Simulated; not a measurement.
## A computed series for MgSe: response to strain

Consider MgSe in the rock salt structure (space group Fm-3m, No. 225; a = 5.4724 Å). Axes: x, y, z lie along the cube axes.

Strains are applied to the cell and any free atomic positions relax.

Level of theory: plane-wave PAW DFT at the r2SCAN level (unnamed code 500 eV), without spin-orbit coupling.

Notes on the quantities. energy relative to the base: free energy F.

| uniaxial strain ε_zz (%) | energy relative to the base (meV/atom) |
|---|---|
| -3 | 8.1 |
| -2.5 | 5.5 |
| -2 | 3.4 |
| -1.5 | 1.9 |
| -1 | 0.8 |
| -0.5 | ? |
| 0 | 0.0 |

Task: Fit ΔE = Aε² + Bε³ (ε in %) to the rows shown and predict the withheld row.

Result: Least squares on the printed values gives A = 0.767 and B = -0.044 meV/atom (largest residual 0.0 meV/atom); this predicts 0.2 meV/atom, and the run gives 0.2 meV/atom, in agreement.

Stability against distortions was not tested.
